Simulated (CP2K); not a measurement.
Input and output of a zone-centre phonon calculation for KI (Fm-3m, 2 atoms in the cell) (CP2K).

Method: CP2K with LDA (Pade form), GPW, DZVP-MOLOPT-SR-GTH basis, GTH-PADE potentials (GTH_POTENTIALS).

```yaml
crystal:
  lattice:
    - [4.97425, 0.00000, 0.00000]
    - [2.48712, 4.30783, 0.00000]
    - [2.48712, 1.43594, 4.06146]
  atoms:
    - { symbol: K, position: [0.00000, 0.00000, 0.00000] }
    - { symbol: I, position: [0.50000, 0.50000, 0.50000] }
```

Reference input (self-consistent single point, DFT LDA (Pade form), GPW, DZVP-MOLOPT-SR-GTH basis, GTH-PADE potentials (GTH_POTENTIALS)): CUTOFF = 500 Ry; REL_CUTOFF = 40 Ry; SMEAR/METHOD = FERMI_DIRAC; ELECTRONIC_TEMPERATURE = 580.23 K; KPOINTS/SCHEME = MONKHORST-PACK 3 3 3; XC_FUNCTIONAL = PADE; K/BASIS_SET = DZVP-MOLOPT-SR-GTH-q9; K/POTENTIAL = GTH-PADE-q9; I/BASIS_SET = DZVP-MOLOPT-SR-GTH-q7; I/POTENTIAL = GTH-PADE-q7; METHOD = GPW; EPS_DEFAULT = 1e-10. This run's input differs from it in these lines:

```diff
@@ -2,3 +2,3 @@
   PROJECT bulk
-  RUN_TYPE ENERGY_FORCE
+  RUN_TYPE VIBRATIONAL_ANALYSIS
   PRINT_LEVEL LOW
@@ -7,3 +7,2 @@
   METHOD Quickstep
-  STRESS_TENSOR ANALYTICAL
   &DFT
@@ -14,2 +13,3 @@
       EPS_DEFAULT 1E-10
+      EXTRAPOLATION USE_GUESS
     &END QS
@@ -22,3 +22,3 @@
       SCF_GUESS ATOMIC
-      EPS_SCF 1E-6
+      EPS_SCF 1E-8
       MAX_SCF 100
@@ -33,9 +33,5 @@
       &END MIXING
-      &SMEAR ON
-        METHOD FERMI_DIRAC
-        ELECTRONIC_TEMPERATURE [K] 580.23
-      &END SMEAR
     &END SCF
     &KPOINTS
-      SCHEME MONKHORST-PACK 3 3 3
+      SCHEME MONKHORST-PACK 5 5 5
     &END KPOINTS
@@ -46,12 +42,2 @@
     &PRINT
-      &MO
-        EIGENVALUES T
-        OCCUPATION_NUMBERS T
-        NDIGITS 8
-        FILENAME mo
-        &EACH
-          QS_SCF 0
-        &END EACH
-        ADD_LAST NUMERIC
-      &END MO
       &MULLIKEN OFF
@@ -84,6 +70,13 @@
     &END FORCES
-    &STRESS_TENSOR ON
-    &END STRESS_TENSOR
   &END PRINT
 &END FORCE_EVAL
+&VIBRATIONAL_ANALYSIS
+  DX 0.01
+  FULLY_PERIODIC T
+  NPROC_REP 1
+  &PRINT
+    &PROGRAM_RUN_INFO ON
+    &END PROGRAM_RUN_INFO
+  &END PRINT
+&END VIBRATIONAL_ANALYSIS
```

Output (repeated stretches shortened):

```
 GLOBAL| Method name                                                        CP2K
 GLOBAL| Project name                                                       bulk
 GLOBAL| Run type                                           VIBRATIONAL_ANALYSIS

 TOTAL NUMBERS AND MAXIMUM NUMBERS

  Total number of            - Atomic kinds:                                   2
   [... lines left out ...]
     4 I   -7.687026E-02 -7.440282E-08 -5.260542E-08  4.265798E-02 -2.072833E-06
     5 I   -7.433999E-08 -7.687026E-02 -2.506760E-08 -2.093299E-06  4.266043E-02
     6 I   -5.256452E-08 -2.395458E-06 -7.686856E-02 -1.480187E-06  4.383068E-07

                   6
     1 K   -5.264471E-08
     2 K   -2.509633E-08
     3 K   -7.686857E-02
     4 I   -1.462016E-06
     5 I   -8.470309E-07
     6 I    4.266011E-02

 VIB| Cartesian Low frequencies ---
 VIB|  2.9081789E-05  3.2392372E-05  3.4031114E-05  1.8127409E-01  1.8127822E-01
 VIB|  1.8127941E-01

 VIB| Eigenvectors before removal of rotations and translations

                   1             2             3             4             5
     1 K   -3.568758E-01 -3.265796E-01  3.425438E-02 -4.330291E-02 -6.485224E-01
     2 K   -2.549752E-01  2.437386E-01 -3.328272E-01 -2.240480E-01  5.744689E-01
     3 K   -2.069085E-01  2.629397E-01  3.510673E-01  8.442338E-01  1.191889E-01
     4 I   -6.435697E-01 -5.889098E-01  6.176854E-02  2.401673E-02  3.596358E-01
     5 I   -4.598068E-01  4.395238E-01 -6.001682E-01  1.242371E-01 -3.185775E-01
     6 I   -3.731112E-01  4.741351E-01  6.330776E-01 -4.681719E-01 -6.609607E-02

                   6
     1 K    5.851116E-01
     2 K    6.201558E-01
     3 K    1.945935E-01
     4 I   -3.244583E-01
     5 I   -3.439016E-01
     6 I   -1.079028E-01

 VIB| Frequencies after removal of the rotations and translations

 VIB| Internal  Low frequencies ---
 VIB|  1.8127407E-01  1.8127819E-01  1.8127938E-01

 VIB|                        NORMAL MODES - CARTESIAN DISPLACEMENTS
 VIB|
 VIB|                         1                    2                    3
 VIB|Frequency (cm^-1)  9.3444160519E+01    9.3445224516E+01    9.3445530869E+01
 VIB|Red.Masses (a.u.)  4.6710394881E+01    4.6710394881E+01    4.6710394881E+01
 VIB|Frc consts (a.u.)  1.5435095367E-02    1.5435446872E-02    1.5435548080E-02
  ATOM  EL               X     Y     Z       X     Y     Z       X     Y     Z
     1  K              -0.05 -0.24  0.92   -0.71  0.63  0.13   -0.64 -0.68 -0.21
     2  I               0.01  0.08 -0.28    0.22 -0.19 -0.04    0.20  0.21  0.07
```

The first self-consistent cycle converged in 11 iterations; the displaced geometries each need their own. 

Summary of the result:
- Zone-centre optical frequencies (cm⁻¹; negative means imaginary): 93, 93, 93

These are transverse-optical values: the run leaves out the long-range field that lifts the longitudinal mode of an ionic crystal (LO–TO splitting). The three acoustic modes, at zero, are not listed.

The starting cell has typed, rounded lattice constants, without a prior relaxation at this level. Its lattice was rescaled by up to half a per cent. Values carry the incompleteness of an atom-centred basis.

Cost on one core of a shared machine: roughly 3 min.
